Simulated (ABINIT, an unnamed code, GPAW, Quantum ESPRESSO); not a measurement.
# Code comparison for TiFeH2 (Pmc2_1, 8 atoms in the cell)

Self-consistent single point.

```yaml
crystal:
  lattice:
    - [2.81432, 0.00000, 0.00000]
    - [0.00000, 4.74840, 0.00000]
    - [0.00000, 0.00000, 4.56458]
  atoms:
    - { symbol: Ti, position: [0.50000, 0.29982, 0.28994] }
    - { symbol: Ti, position: [0.50000, 0.70018, 0.78994] }
    - { symbol: Fe, position: [0.00000, 0.18703, 0.78968] }
    - { symbol: Fe, position: [0.00000, 0.81297, 0.28968] }
    - { symbol: H, position: [0.50000, 0.93246, 0.44952] }
    - { symbol: H, position: [0.50000, 0.06754, 0.94952] }
    - { symbol: H, position: [0.00000, 0.47856, 0.55285] }
    - { symbol: H, position: [0.00000, 0.52144, 0.05285] }
```

All programs got the same cell, k-point mesh and kind of occupations (in the unnamed code's words: kpoints.mp_grid.grid = 8 5 5; scf.occupations.method = fermi_dirac; scf.occupations.width = 0.01 Ry); potentials, basis and cutoffs are each program's usual ones.

```csv
code,model,pressure (GPa),largest force (eV/Å),cutoff
GPAW,"PBEsol, GPAW PAW datasets PBEsol (made by gpaw-setup)",-6.07,0.087,850 eV
unnamed code,"PBEsol, PAW files made with PBE",-7.68,0.114,30.9 Ry
ABINIT,"PBEsol, PAW (JTH v2.0 PBE PAW, files made for PBE)",-7.45,0.117,60 Ry
Quantum ESPRESSO,"PBEsol, PseudoDojo standard norm-conserving (PBESOL) pseudopotentials",-7.61,0.113,90 Ry
```

Size of the force on each atom (eV/Å): Sizes of forces hide their directions.

| code | Ti1 | Ti2 | Fe3 | Fe4 | H5 | H6 | H7 | H8 |
|---|---|---|---|---|---|---|---|---|
| GPAW | 0.041 | 0.041 | 0.017 | 0.017 | 0.063 | 0.063 | 0.087 | 0.087 |
| unnamed code | 0.055 | 0.055 | 0.030 | 0.030 | 0.114 | 0.114 | 0.062 | 0.062 |
| ABINIT | 0.054 | 0.054 | 0.032 | 0.032 | 0.117 | 0.117 | 0.064 | 0.064 |
| Quantum ESPRESSO | 0.055 | 0.055 | 0.024 | 0.024 | 0.113 | 0.113 | 0.063 | 0.063 |

The spread over the programs that give each value: pressure within 1.61 GPa; largest force within 0.030 eV/Å.

The starting cell comes from a database of computed structures (which also holds hypothetical and non-ambient phases and stackings), without a prior relaxation at this level. Its lattice was rescaled by a random factor within 2.5 % of one. On the unnamed code's run: Spin polarisation is off. In the base run, with a pressure of about -7.5 GPa the cell is away from its equilibrium volume at this level.

**Question.** Why do the programs differ, and what cannot be compared?

**Answer.** Differences of this kind can come from the potentials, where these differ, and from what each basis and cutoff leave unconverged. The valence holds different numbers of electrons (GPAW 44, the unnamed code 60, ABINIT 60, Quantum ESPRESSO 60). The zero of total energies and Fermi levels follows the potentials and each program's conventions, so they are not compared here. The unnamed code's pressure is given at a fixed set of plane waves, as the other plane-wave codes print theirs; with its correction for the finite basis it is -7.50 GPa. The smearing widths are practically the same (0.01 Ry is 0.136 eV), so they don't explain the differences. In the pressure, GPAW (by 1.45) lies more than 1 GPa from the median of the plane-wave programs.

Keys are those of the unnamed code.
